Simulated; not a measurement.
Start from TaS$_{2}$ in the CdI2 type structure (space group P-3m1, No. 164; a = 3.332 Å, c = 5.785 Å; layered, stacked along the Cartesian z axis; relaxed with 0.1 eV smearing).

(Cell as relaxed with PBE-D3(BJ).)

Levels (PAW, earlier PAW set): PBE-D3(BJ) (420 eV, no spin-orbit coupling); r2SCAN+rVV10 (500 eV, no SOC).

Each level relaxes its own structure.

```json
[
 {"base": "volume per atom", "PBE-D3(BJ)": "18.54 Å³", "r2SCAN+rVV10": "19.49 Å³"},
 {"base": "lattice parameter a", "PBE-D3(BJ)": "3.332 Å", "r2SCAN+rVV10": "3.369 Å"},
 {"base": "band gap", "PBE-D3(BJ)": "zero", "r2SCAN+rVV10": "zero"}
]
```

Perturbation: the cell is scaled by 0.9910 in all directions, atoms relaxed at fixed cell.

| quantity | PBE-D3(BJ) | r2SCAN+rVV10 |
|---|---|---|
| energy relative to the base (free energy F) | +2.6 meV/atom | [?] |
| pressure (mean of the normal stresses, compression positive) | 1.7 GPa | [?] |
| largest internal atomic displacement | 0.024 Å | [?] |

Problem. What does r2SCAN+rVV10 give?

Solution. 
- energy relative to the base (free energy F), r2SCAN+rVV10: +2.7 meV/atom
- pressure (mean of the normal stresses, compression positive), r2SCAN+rVV10: 1.7 GPa
- largest internal atomic displacement, r2SCAN+rVV10: 0.025 Å

The two agree on the pressure. Neither level is exact; r2SCAN+rVV10 is the comparison here, not a measurement.

The cells carry an imposed strain or load. Whether these cells are dynamically stable was not tested. All final runs are without spin polarisation. An odd electron count without spin: TaS2.
